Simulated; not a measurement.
We look at the surface energy of the Si(100) slab with buckled dimers on both faces (2×1 reconstruction), the mean of its two faces. Reaction: 16 Si (diamond) → cell A.

Cell A: a slab of Si (diamond, Fd-3m) cut along (100), 16 atoms, rectangular cell of 3.87 × 7.74 Å (29.9 Å²), symmetry Pm, 9.6 Å thick under 16 Å of vacuum, in-plane vectors held at the crystal's; planes from bottom to top: Si × 2 | Si2 × 6 | Si × 2; no atoms missing or added, the outermost Si of each face paired into a tilted dimer; the inner atom of each dimer is bound to 3 Si at 2.30–2.32 Å; spin state with PBE: run without spin, k-point mesh 6×3×1.
```xyz
16
Lattice="3.8679 0.0000 0.0000 0.0000 7.7357 0.0000 0.0000 0.0000 25.8423" Properties=species:S:1:pos:R:3 pbc="T T T"
Si     0.0000     0.5501    17.6569
Si     0.0000     2.7511    17.0038
Si     1.9339     0.1808    16.3143
Si     1.9339     3.8635    16.3762
Si     1.9339     2.0127    14.8203
Si     1.9339     5.8643    15.0875
Si     3.8679     2.0798    13.5010
Si     3.8679     5.8287    13.7042
Si     3.8679     4.0048    12.1382
Si     3.8679     7.7743    12.3590
Si     1.9339     4.0235    10.7493
Si     1.9339     7.7220    11.0322
Si     1.9339     6.0009     9.4254
Si     1.9339     1.9355     9.5855
Si     3.8679     6.4343     8.1057
Si     3.8679     0.8596     8.8792
```

Reference: Si (diamond, Fd-3m), 4 atoms in the cell, a perfect crystal on lattice vectors that match the other cells', k-point mesh 6×3×8 on the run's own vectors.

All numbers come from an electronic-structure code, plane waves with PAW, the program's default PAW set, cutoff 420 eV, 500 eV for r2SCAN. The structures are at rest with PBE, within the held lattices; other levels are single points on them. HSE06 runs on coarser k-point meshes, mended by the PBE difference between the two meshes. Neutral cells; Fermi-Dirac smearing of at most 0.05 eV in the solids, energies taken to zero width. The lattices are those relaxed with PBE, so at other levels the solids can be strained, which adds to the spread. Larger cells are relaxed on a coarser mesh till forces fall under 0.03 eV/Å, which some starts already meet. A dispersion term (D3(BJ), or D4 for r2SCAN) was computed beside these levels and is taken off wherever the name lacks it. No zero-point or thermal terms. No structure search was made; lower ones may exist. No correction for cell size. Cell A has symmetry Pm and got no random move, so less symmetric positions, which may lie lower, weren't tried.

Q: Estimate the value that HSE06 returns for this input.

A: 1.45 J/m², for 16 Si (diamond) → cell A.

Q: What do the other levels give, and how wide is the spread?

A: 
```
Method  value (J/m²)  less HSE06
------  ------------  ----------
PBE             1.28       -0.17
r2SCAN          1.47        0.02
```

The levels span 0.19 J/m², from PBE (1.28) to r2SCAN (1.47).
